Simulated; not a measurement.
Consider Cs2NaBiF6 (space group Fm-3m, No. 225; a = 9.3522 Å).

(Cell as relaxed with PBE.)

Levels (PAW): PBE (420 eV, no spin-orbit coupling); PBEsol (420 eV, scalar-relativistic without spin-orbit coupling).

Each level relaxes its own structure.

```json
[
 {"base": "volume per atom", "PBE": "20.45 Å³", "PBEsol": "19.17 Å³"},
 {"base": "lattice parameter a", "PBE": "935.2 pm", "PBEsol": "915.4 pm"},
 {"base": "band gap", "PBE": "5.03 eV", "PBEsol": "4.96 eV"}
]
```

The change: cell and atoms relaxed at a pressure of 10 GPa.

```tsv
quantity	PBE	PBEsol
lattice parameter a	875.3 pm	(withheld)
band gap	5.02 eV	(withheld)
shift of the gap caused by the change	-0.02 eV	(withheld)
```

**Question.** Predict the PBEsol column.

**Answer.** 
- lattice parameter a, PBEsol: 862.5 pm
- band gap, PBEsol: 4.87 eV
- shift of the gap caused by the change, PBEsol: -0.09 eV

PBE's lattice parameter a lies 12.73 pm above PBEsol's (1.5 %); PBE's band gap lies 0.15 eV above PBEsol's; PBE's shift of the gap caused by the change lies 0.07 eV above PBEsol's. Neither level is exact; PBEsol is the comparison here, not a measurement.

With Bi present, leaving out spin-orbit coupling can change the band edges. Load acts through the strain it causes; cell and atoms are relaxed under it. No phonon test of stability was made. Competing high-pressure phases were not computed.
